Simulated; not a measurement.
Start of a relaxation of fluorite-type NiSi2 (0 0 1) on silicon (0 0 1), half a monolayer of Se at both interfaces (film strained to the substrate, faces as cut), prepared with a machine-learned potential:

```yaml
crystal:
  lattice:
    - [7.73575, 0.00000, 0.00561]
    - [0.00000, 3.86787, 0.00222]
    - [3.24670, 0.34082, 32.04114]
  atoms:
    - { symbol: Si, position: [0.47102, 0.99536, 0.07059] }
    - { symbol: Si, position: [0.97040, 0.99527, 0.07058] }
    - { symbol: Si, position: [0.23815, 0.99891, 0.02923] }
    - { symbol: Si, position: [0.73801, 0.99201, 0.02939] }
    - { symbol: Si, position: [0.68516, 0.48829, 0.15578] }
    - { symbol: Si, position: [0.18515, 0.48832, 0.15578] }
    - { symbol: Si, position: [0.45262, 0.49194, 0.11300] }
    - { symbol: Si, position: [0.95345, 0.49181, 0.11300] }
    - { symbol: Si, position: [0.39943, 0.98006, 0.24108] }
    - { symbol: Si, position: [0.89957, 0.98005, 0.24111] }
    - { symbol: Si, position: [0.16741, 0.98445, 0.19833] }
    - { symbol: Si, position: [0.66739, 0.98436, 0.19840] }
    - { symbol: Si, position: [0.61326, 0.47125, 0.32636] }
    - { symbol: Si, position: [0.11353, 0.47126, 0.32655] }
    - { symbol: Si, position: [0.38149, 0.47572, 0.28378] }
    - { symbol: Si, position: [0.88157, 0.47572, 0.28383] }
    - { symbol: Si, position: [0.32688, 0.95947, 0.41205] }
    - { symbol: Si, position: [0.82589, 0.96410, 0.41145] }
    - { symbol: Si, position: [0.09514, 0.96682, 0.36904] }
    - { symbol: Si, position: [0.59459, 0.96692, 0.36873] }
    - { symbol: Si, position: [0.53975, 0.43814, 0.49695] }
    - { symbol: Si, position: [0.03743, 0.42738, 0.49410] }
    - { symbol: Si, position: [0.30867, 0.45360, 0.45421] }
    - { symbol: Si, position: [0.80429, 0.46008, 0.45328] }
    - { symbol: Ni, position: [0.11547, 0.76448, 0.74023] }
    - { symbol: Ni, position: [0.61002, 0.77399, 0.73741] }
    - { symbol: Ni, position: [0.38227, 0.28229, 0.65675] }
    - { symbol: Ni, position: [0.90204, 0.28421, 0.65644] }
    - { symbol: Ni, position: [0.04155, 0.76050, 0.89749] }
    - { symbol: Ni, position: [0.54335, 0.76067, 0.89814] }
    - { symbol: Ni, position: [0.32739, 0.26316, 0.81946] }
    - { symbol: Ni, position: [0.82396, 0.26570, 0.81859] }
    - { symbol: Si, position: [0.88220, 0.78272, 0.69918] }
    - { symbol: Si, position: [0.37803, 0.78010, 0.69752] }
    - { symbol: Si, position: [0.12574, 0.27074, 0.70014] }
    - { symbol: Si, position: [0.62788, 0.27802, 0.69925] }
    - { symbol: Si, position: [0.16188, 0.30551, 0.61649] }
    - { symbol: Si, position: [0.66498, 0.28472, 0.61408] }
    - { symbol: Si, position: [0.86690, 0.78625, 0.61966] }
    - { symbol: Si, position: [0.47010, 0.78337, 0.62056] }
    - { symbol: Si, position: [0.80617, 0.76235, 0.86417] }
    - { symbol: Si, position: [0.30695, 0.76016, 0.86474] }
    - { symbol: Si, position: [0.05574, 0.26302, 0.86429] }
    - { symbol: Si, position: [0.55643, 0.26316, 0.86521] }
    - { symbol: Si, position: [0.09195, 0.26726, 0.78228] }
    - { symbol: Si, position: [0.59056, 0.26927, 0.78133] }
    - { symbol: Si, position: [0.84105, 0.76906, 0.78170] }
    - { symbol: Si, position: [0.34198, 0.76690, 0.78266] }
    - { symbol: Se, position: [0.16022, 0.81303, 0.56514] }
    - { symbol: Se, position: [0.75591, 0.49421, 0.98616] }
```

Computed with PBE (plane waves to 420 eV, PAW). Scalar-relativistic, without spin–orbit coupling; the runs are not spin-polarised. Its k-point mesh 4×7×1, Fermi–Dirac width 0.05 eV.

Held fixed: cell quantities a, b, gamma; free forces relaxed under 0.04 eV/Å.

### Question
What does it relax into, and how much energy is released?

### Answer
The energy falls by 4.351 eV, and the end has space group P1.

```yaml
crystal:
  lattice:
    - [7.73275, -0.00281, 0.21529]
    - [-0.00142, 3.86655, 0.10140]
    - [4.11566, 1.16255, 29.51092]
  atoms:
    - { symbol: Si, position: [0.50786, 0.09803, 0.05211] }
    - { symbol: Si, position: [0.08349, 0.10230, 0.04267] }
    - { symbol: Si, position: [0.35767, 0.13094, 0.98631] }
    - { symbol: Si, position: [0.80499, 0.11208, 0.02149] }
    - { symbol: Si, position: [0.73629, 0.55477, 0.13805] }
    - { symbol: Si, position: [0.22071, 0.55174, 0.14380] }
    - { symbol: Si, position: [0.49552, 0.57523, 0.09761] }
    - { symbol: Si, position: [0.02347, 0.57814, 0.09095] }
    - { symbol: Si, position: [0.42194, 0.00698, 0.23333] }
    - { symbol: Si, position: [0.91634, 0.00631, 0.23482] }
    - { symbol: Si, position: [0.19429, 0.02894, 0.18934] }
    - { symbol: Si, position: [0.70383, 0.03093, 0.18566] }
    - { symbol: Si, position: [0.61029, 0.46042, 0.32638] }
    - { symbol: Si, position: [0.10859, 0.45963, 0.32816] }
    - { symbol: Si, position: [0.38934, 0.48348, 0.28034] }
    - { symbol: Si, position: [0.88915, 0.48322, 0.28099] }
    - { symbol: Si, position: [0.30909, 0.91382, 0.41961] }
    - { symbol: Si, position: [0.79182, 0.91314, 0.42147] }
    - { symbol: Si, position: [0.07842, 0.93594, 0.37556] }
    - { symbol: Si, position: [0.58270, 0.93755, 0.37213] }
    - { symbol: Si, position: [0.47161, 0.36051, 0.52727] }
    - { symbol: Si, position: [0.99352, 0.37433, 0.49955] }
    - { symbol: Si, position: [0.29133, 0.39066, 0.46594] }
    - { symbol: Si, position: [0.73497, 0.38945, 0.46890] }
    - { symbol: Ni, position: [0.10923, 0.75169, 0.74737] }
    - { symbol: Ni, position: [0.61634, 0.75415, 0.74259] }
    - { symbol: Ni, position: [0.41426, 0.29887, 0.65528] }
    - { symbol: Ni, position: [0.92074, 0.29769, 0.65296] }
    - { symbol: Ni, position: [0.99395, 0.66708, 0.91582] }
    - { symbol: Ni, position: [0.46335, 0.65567, 0.93783] }
    - { symbol: Ni, position: [0.32263, 0.20775, 0.83473] }
    - { symbol: Ni, position: [0.79229, 0.20771, 0.83594] }
    - { symbol: Si, position: [0.89706, 0.77527, 0.69859] }
    - { symbol: Si, position: [0.38896, 0.77649, 0.69929] }
    - { symbol: Si, position: [0.13845, 0.27571, 0.69941] }
    - { symbol: Si, position: [0.63916, 0.27703, 0.69686] }
    - { symbol: Si, position: [0.19945, 0.31967, 0.60855] }
    - { symbol: Si, position: [0.66883, 0.32272, 0.60316] }
    - { symbol: Si, position: [0.85312, 0.81884, 0.61084] }
    - { symbol: Si, position: [0.40678, 0.82725, 0.59381] }
    - { symbol: Si, position: [0.75198, 0.68533, 0.88052] }
    - { symbol: Si, position: [0.27779, 0.68332, 0.88337] }
    - { symbol: Si, position: [0.03446, 0.18576, 0.87843] }
    - { symbol: Si, position: [0.51521, 0.18000, 0.88974] }
    - { symbol: Si, position: [0.08415, 0.22898, 0.79280] }
    - { symbol: Si, position: [0.58852, 0.23170, 0.78744] }
    - { symbol: Si, position: [0.82690, 0.73032, 0.79046] }
    - { symbol: Si, position: [0.34049, 0.73023, 0.78991] }
    - { symbol: Se, position: [0.05519, 0.85320, 0.54206] }
    - { symbol: Se, position: [0.76443, 0.63521, 0.97555] }
```
